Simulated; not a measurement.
Antifluorite Li2Te was calculated with Hartree–Fock (PAW).

Numerical settings: plane-wave cutoff 460 eV, 8×8×8 k mesh, Fermi–Dirac smearing 0.01 eV, scalar-relativistic PAW data made under PBE.

A third-order Birch–Murnaghan fit to the energies gives V0 = 24.975 Å³/atom, B0 = 24.0 GPa, B′ = 3.9.

```tsv
V (Å³/atom)	P (GPa)
23.739	[?]
24.617	[?]
24.988	-0.016
25.613	[?]
26.238	[?]
```

**Question.** Estimate the withheld pressures from this fit; the answers are the runs' own values.

**Answer.** 
- 23.739, P (GPa): 1.343
- 24.617, P (GPa): 0.354
- 25.613, P (GPa): -0.581
- 26.238, P (GPa): -1.081

The formula P = (3/2) B0 (x^(7/3) − x^(5/3)) [1 + (3/4)(B′ − 4)(x^(2/3) − 1)] with x = V0/V meets the computed pressures within 0.01 GPa when these rounded values are put in.

Measured, for comparison: equilibrium volume per atom 23.06 Å³/atom (temperature not stated, no zero-point or thermal correction; as tabulated in Syrotyuk et al. (2015), arXiv:1510.06546). Computed (rounded) less measured: equilibrium volume per atom +8.3 %.

Spin–orbit coupling is not included.

Cost on a shared machine: roughly 17 core-minutes.
